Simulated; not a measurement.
Relaxation of the outer planes of the (111) surface of NiAl in its 1x1 cell (cut with top plane Al, bottom plane Al), outermost plane spacing 0.83 Å in the ideal cut (one of several cuts of this face), with 1 Al a cell over the bulk's ratio.

The numbers are results of PBE (plane waves to 420 eV, PAW), not measurements.

Slab: 13 atoms, Al7Ni6, 10.0 Å thick at the start (thin: gaps and levels are the slab's own); k 11x11x1, smearing 0.1 eV, dipole-corrected; all atoms relaxed; held to the start's symmetry, so lower structures may exist; no spin (magnetic order not tried), no spin-orbit, no U.

```json
[
 {"plane": "1", "atoms": "Al", "bulk spacing to the next (Å)": "0.835", "relaxed spacing (Å)": "0.833", "change (%)": "-0.2", "rumpling (Å)": "0.00"},
 {"plane": "2", "atoms": "Ni", "bulk spacing to the next (Å)": "0.835", "relaxed spacing (Å)": "0.677", "change (%)": "-18.9", "rumpling (Å)": "0.00"}
]
```
